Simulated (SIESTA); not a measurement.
SIESTA is run on PbCl₃ (P6_3/mmc, 16 atoms in the cell), and the run fails. The aim is a self-consistent single point with DFT, LDA PW92, numerical atomic orbitals DZP, PseudoDojo LDA standard norm-conserving potentials (rewritten from UPF to PSML).

Cell that was meant: a = 8.3732 Å, b = 8.3732 Å, c = 13.9808 Å, α = 90.00°, β = 90.00°, γ = 120.00°.

Part of the input:

```
# files in the folder: Pb.psml Cl.psml (PseudoDojo LDA standard)
SystemName  pbcl3
SystemLabel pbcl3

NumberOfAtoms                16
[...]
    -4.186600000    7.251404000    0.000000000
     0.000000000    0.000000000   13.980800000
%endblock LatticeVectors
AtomicCoordinatesFormat      Ang
%block AtomicCoordinatesAndAtomicSpecies
    -0.000007912    9.135449620   10.266238137  1
     7.911535305    4.567717959   23.476179639  1
```

Log, with long lists cut:

```
        iscf     Eharris(eV)        E_KS(eV)     FreeEng(eV)     dDmax    Ef(eV) dHmax(eV)
   scf:    1    -5276.695746    -7764.300166    -7764.300318 27.013882 -3.873761173.704390
   scf:    2    -1300.344781    -7058.592076    -7058.681796 19.285298 -4.994704166.012392
   scf:    3    -7725.002313    -8725.928925    -8726.004619  8.932127 -4.043329 36.169081
   scf:    4    -8819.236564    -8851.207443    -8851.239227  3.692816 -3.479906 15.348199
   scf:    5    -8873.882856    -8876.051870    -8876.213970  0.941466 -3.512765  7.473895
   [... 141 lines left out ...]
   scf:  147    -8883.289041    -8883.289028    -8883.485189  0.000325 -3.553743  0.002797
   scf:  148    -8883.289050    -8883.289040    -8883.485189  0.000240 -3.553737  0.002052
   scf:  149    -8883.288997    -8883.289019    -8883.485189  0.000291 -3.553751  0.002899
   scf:  150    -8883.289017    -8883.289020    -8883.485189  0.000359 -3.553746  0.003011
SCF_NOT_CONV: SCF did not converge in maximum number of steps (required).
SCF_NOT_CONV: SCF did not converge in maximum number of steps (required).
Geom step, scf iteration, dDmax, dHmax:    0   150      0.000359     0.000221
Geom step, scf iteration, dDmax, dHmax:    0   150      0.000359     0.000221

ABNORMAL_TERMINATION
ABNORMAL_TERMINATION
Stopping Program from Node:    0
Stopping Program from Node:    0
```

Problem. What is wrong, and how is it fixed?

Solution. The fault is a wrong length unit for the atomic coordinates. Cartesian positions given in Bohr were read as Ångström, so the atoms sit in the wrong places in a cell of the right size. To fix it, make label and numbers agree, by changing either. The run ended unconverged after 150 iterations.

The sound input it was made from differs as follows (other fixes are possible):
```diff
-SystemName  pbcl3
+SystemName  PbCl3
-AtomicCoordinatesFormat      Ang
+AtomicCoordinatesFormat      Bohr
```

With that input, the run converged in 16 iterations: free energy E − TS -12998.5300 eV; top of the valence band (on the code's own zero) -7.06 eV; gap 0.27 eV between the levels at the points of a coarse 2 × 2 × 1 k-point mesh, which doesn't show that the solid is an insulator; pressure -4.34 GPa; largest force (vector length) 1.181 eV/Å (DFT, LDA PW92, numerical atomic orbitals DZP, PseudoDojo LDA standard norm-conserving potentials (rewritten from UPF to PSML)).

On the sound input: the starting cell comes from a database of published, mostly measured structures (it also holds non-ambient and calculated ones), without a prior relaxation at this level. It holds only the lead chloride framework of a hexagonal perovskite: the cations that fill its voids and balance its charge are missing. Run neutral and without spin polarization, it is a hypothetical solid, and its gap, pressure and forces are not those of a real compound. Spin-orbit coupling is off. Values carry the incompleteness of an atom-centred basis. With a pressure of about -4 GPa the cell is away from its equilibrium volume at this level. Forces in this geometry exceed 1 eV/Å.
